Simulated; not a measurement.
Worked example: self-consistent single point of ZnPt (P4mm, 2 atoms in the cell) in the unnamed code.

Level of theory: PBEsol, default PAW files made with PBE (plane waves; the unnamed code).

```xyz
2
Lattice="2.8423 0.0000 0.0000 0.0000 2.8423 0.0000 0.0000 0.0000 3.4841" Properties=species:S:1:pos:R:3 pbc="T T T"
Zn     1.4212     1.4212     1.7920
Pt     0.0000     0.0000     0.0000
```

Reference input (self-consistent single point, DFT, PBEsol, plane waves, default PAW files made with PBE): basis.ecutwfc = 30.9 Ry; kpoints.mp_grid.grid = 12 12 10; hamiltonian.xc = pbesol; hamiltonian.pseudopotentials = {kind: paw} (the program's default PAW files); scf.occupations.method = fermi_dirac; scf.occupations.width = 0.0073 Ry. This run's input differs from it in these lines:

Unnamed-code input:
```diff
@@ -13,3 +13,3 @@
   mp_grid:
-    grid: [12, 12, 10]
+    grid: [27, 27, 22]
 hamiltonian:
@@ -20,4 +20,3 @@
   occupations:
-    method: fermi_dirac
-    width: 0.0073 Ry
+    method: tetrahedron
 output:
```

Output (repeated stretches shortened):

```
SCF iter   1: F=—  HF=-15665.861298 eV  |F-HF|=—  |Δ(HF+E_count)|=         —  Δρ=9.02e-3  dr2=2.35e-2  ethr=1.77e-3  ⟨swp⟩=5.3  Hψ=104346  notcnv=0
all-band conjugate gradients solve this SCF's bands
preconditioner: auto → none
SCF iter   2: F=—  HF=-15665.856692 eV  |F-HF|=—  |Δ(HF+E_count)|=   4.61e-3  Δρ=3.00e-3  dr2=2.92e-3  ethr=7.84e-5  ⟨swp⟩=3.0  Hψ=52127  notcnv=0  defer=68
SCF iter   3: F=—  HF=-15665.856213 eV  |F-HF|=—  |Δ(HF+E_count)|=   4.79e-4  Δρ=2.36e-3  dr2=1.48e-3  ethr=9.75e-6  ⟨swp⟩=2.4  Hψ=41364  notcnv=0  defer=68
   [... lines left out ...]
SCF iter   6: F=—  HF=-15665.855839 eV  |F-HF|=—  |Δ(HF+E_count)|=   8.07e-7  Δρ=3.44e-5  dr2=1.17e-7  ethr=6.80e-9  ⟨swp⟩=2.0  Hψ=46496  notcnv=0  defer=68
SCF iter   7: F=-15665.855839 eV  HF=-15665.855839 eV  |F-HF|=6.51e-9  |Δ(HF+E_count)|=   1.17e-7  Δρ=4.57e-6  dr2=8.51e-9  ethr=3.33e-10  ⟨swp⟩=4.1  Hψ=85628  notcnv=0
the band table was not solved further: it holds the bands as the self-consistency loop left them (on a frozen-density pass, as that pass's own solve left …
SCF 1 converged in 7 iterations: F = -15665.855839 eV  dr2 = 8.51e-9
Stability not checked (fill_not_monotonic)
Free energy (F): -15665.855839 eV
Internal energy: -15665.855839 eV  (E = F + TS)
E sigma→0 (E₀):  -15665.855839 eV
Fermi energy:    18.280153 eV
--- Forces (eV/Å), atoms counted from 1 ---
  atom   1  Zn    -0.00000000     0.00000000    -0.36337978
  atom   2  Pt     0.00000000     0.00000000     0.36351362
--- Stress (GPa, compression-positive) ---
       -1.345544       0.000000       0.000000
        0.000000      -1.345544       0.000000
        0.000000       0.000000      -1.625538
  P = ⅓ Tr σ = -1.4389 GPa (-14.389 kbar)
  The stress holds the Pulay correction. Without it, at fixed plane waves, as pw.x and ABINIT print it: P = -1.5528 GPa
```

The run converged in 7 iterations. Against the reference run the free energy rises by 3.1 meV/atom, the pressure hardly changes (-1.38 to -1.44 GPa) and the largest force hardly changes (0.363 to 0.364 eV/Å). The rise in free energy comes from the smearing, not from the finer mesh: the reference's free energy holds an entropy term (-TS) of -7.1 meV/atom, which the tetrahedron run lacks. In a metal, forces and stress under the tetrahedron method need not agree exactly with the energy's slope.

The starting cell comes from a database of computed structures (which also holds hypothetical and non-ambient phases and stackings), without a prior relaxation at this level. Its lattice was rescaled by up to half a per cent. One atom was moved a little off its site on purpose. Spin polarisation is off. The unnamed code's pressure includes its estimate of the finite-basis (Pulay) stress.

Cost on one core of a shared machine: roughly 50 s.
